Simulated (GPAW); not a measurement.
**Cost against accuracy: ecut for Sb (P-1, 2 atoms in the cell)**

```
CELL_PARAMETERS angstrom
      2.17706     1.25693     3.82988
     -2.17706     1.25693     3.82988
      0.00000    -2.51386     3.82988
ATOMIC_POSITIONS crystal
  Sb 0.27827 0.27726 0.26194
  Sb 0.72173 0.72274 0.73806
```

Method of the run: LDA (Perdew-Wang 92), GPAW PAW datasets LDA (gpaw-data 1.0.1) (plane waves; GPAW).

Base settings: mode = pw; ecut = 550 eV; xc = LDA; kpts = 5 5 5; mesh shift (steps) = 0 0 0; occupations.name = methfessel-paxton; occupations.width = 0.2 eV; occupations.order = 1; nbands = -6; convergence.forces = 0.001 eV/Å.

Misses are taken against the tightest run, 1100 eV, which need not be fully converged itself. The energy is the free energy per atom.

The count of work is k-points × plane waves × bands × iterations; it is no time, and leaves out set-up, grids and terms that scale otherwise. Core times come from one kind of shared machine and are given to one figure; runs under 30 s give none.

The starting cell comes from a database of computed structures (which also holds hypothetical and non-ambient phases and stackings), without a prior relaxation at this level. Its atoms were displaced at random from the sites of space group no. 166.

The runs (ecut): 220 eV | 275 eV | 330 eV | 385 eV | 440 eV | 495 eV | 550 eV | 630 eV | 715 eV | 825 eV | 960 eV | 1100 eV.

Q: Which is the coarsest setting among those run that, with all tighter ones, holds the energy within 10 meV/atom of the reference, and what does it save?

A: 550 eV, off by 3.4 meV/atom; it needs 0.40 of the reference's count of work and about 0.4 of the reference's time.

Q: Which is the coarsest setting among those run that, with all tighter ones, holds the energy within 2 meV/atom of the reference, and what does it save?

A: 630 eV, off by 0.98 meV/atom; its saving against the reference is no more than about a factor of 2 in time.

Q: What does the step from 440 eV to 960 eV buy?

A: It takes the miss in the energy from 58 to 0.05 meV/atom, for 3.5 times the count of work and roughly 4 times the time.

```
ecut     energy less reference (meV/atom)  pressure less reference (GPa)  count of work / reference  core time / reference (rough)
-------  --------------------------------  -----------------------------  -------------------------  -----------------------------
220 eV                            1038.60                          -0.76                      0.064                              –
275 eV                             825.92                          -6.09                      0.097                            0.2
330 eV                             446.58                          -6.97                       0.15                            0.1
385 eV                             182.59                          -4.42                       0.18                            0.3
440 eV                              57.89                          -1.97                       0.26                            0.3
495 eV                              14.62                          -0.68                       0.25                            0.3
550 eV                               3.35                          -0.17                       0.40                            0.4
630 eV                               0.98                          -0.02                       0.43                            0.7
715 eV                               0.75                          -0.02                       0.56                            0.7
825 eV                               0.32                          -0.01                       0.73                            0.6
960 eV                               0.05                          -0.01                       0.91                              1
1100 eV                              0.00                           0.00                        1.0                              1
```
